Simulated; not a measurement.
TeO2 (P4₁2₁2, No. 92), treated with r²SCAN+SOC (plane waves, PAW).

Settings: plane-wave cutoff 560 eV, 8×8×6 k mesh (along the axes of the cell as run), Fermi–Dirac smearing 0.01 eV, PAW data made under PBE.

Cell (measured lattice):

```xyz
12
Lattice="4.8082 0.0000 0.0000 0.0000 4.8082 0.0000 0.0000 0.0000 7.6120" Properties=species:S:1:pos:R:3 pbc="T T T"
Te     2.5330     2.2752     5.7090
Te     4.6793     4.6793     3.8060
Te     2.2752     2.5330     1.9030
Te     0.1289     0.1289     0.0000
O      1.2386     0.6664     6.1946
O      1.7377     3.6427     0.4856
O      3.5696     4.1418     2.3886
O      3.0705     1.1655     4.2916
O      3.6427     1.7377     7.1264
O      4.1418     3.5696     5.2234
O      1.1655     3.0705     3.3204
O      0.6664     1.2386     1.4174
```

Problem. Give the computed band gap, smallest direct gap on the k points sampled and direct gap at Γ.

Solution. 
- band gap: 3.40 eV (indirect)
- smallest direct gap on the k points sampled: 3.47 eV
- direct gap at Γ: 3.91 eV

Note: cell and atoms aren't relaxed at this level (largest force component 0.22 eV/Å, pressure 2.4 GPa).

The computed numbers hold no vibrational or temperature effects.

It cost very roughly 70 core-minutes of CPU time.
